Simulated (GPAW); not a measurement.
**A short convergence ladder for MgB2 (P6mm, 3 atoms in the cell)**

```
CELL_PARAMETERS angstrom
      1.55272    -2.68940     0.00000
      1.55272     2.68940     0.00000
      0.00000     0.00000     3.53760
ATOMIC_POSITIONS crystal
  Mg 0.00000 0.00000 0.01413
  B  0.33333 0.66667 0.50000
  B  0.66667 0.33333 0.50000
```

Base method: PBEsol, GPAW PAW datasets PBEsol (made by gpaw-setup) (plane waves; GPAW).

Base settings: mode = pw; ecut = 950 eV; xc = PBEsol; kpts = 4 4 3; mesh shift (steps) = 0 0 0; occupations.name = fermi-dirac; occupations.width = 0.1 eV; nbands = -7; symmetry.symmorphic = false; symmetry.tolerance = 0.0005.

**The relaxed cell against the cutoff**

On MgB2 (P6/mmm, 3 atoms in the cell): atoms on their sites.

In this ladder: convergence.density = 1e-05 e/electron; optimizer = BFGS; fmax = 0.02 eV/Å.

The mesh stays at the base's, so the ladder's end is converged at best in this setting alone.

```csv
ecut,relaxed volume (Å³/atom),relaxation steps
475 eV,9.514,5
570 eV,9.549,5
665 eV,9.547,5
810 eV,9.546,5
950 eV,9.551,5
1140 eV,9.556,5
1425 eV,9.558,5
1900 eV,9.558,5
```

Coarsest ecut that holds the relaxed volume within 0.019 Å³/atom of the last step, with all finer ones: 570 eV; the step before is off by 0.043 Å³/atom.

At the lowest cutoff the cell relaxes to a volume 0.5 % smaller than at the highest.

On the base run: the starting cell has typed, rounded lattice constants, without a prior relaxation at this level. Its lattice was rescaled by up to half a per cent. One atom was moved a little off its site on purpose. Without a gap this mesh is coarse (it stands for a supercell whose shortest vector is 11 Å).
